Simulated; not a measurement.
Surface energy of the (0001) surface of hcp Co, ferromagnetic in its 1x1 cell, outermost plane spacing 2.02 Å in the ideal cut, worked from total energies, which count from the potentials' own zero.

Computed with PBEsol, at the PBE geometry (plane waves to 420 eV, PAW).

Set-up: 6 atoms, 10.1 Å thick at the start (thin: gaps and levels are the slab's own); mesh 17x17x1; 0.1 eV smearing; dipole correction on; single point; on the structure that PBE left under its start's symmetry; spin-polarised, no spin-orbit, no U.

```csv
quantity,value
"slab, Co6",-30556.1612 eV
"bulk cell, Co2, on the slab's in-plane mesh",-10185.9532 eV
area of one face,5.382 Å²
```

**Question.** What surface energy follows, as the mean over the slab's two faces?

**Answer.** the slab holds N = 3 bulk cells, so E(slab) − N·E(bulk) = 1.699 eV. Divided by 2A = 10.76 Å² this is 157.8 meV/Å², and with 1 eV/Å² = 16.02 J/m², γ = 2.53 J/m².
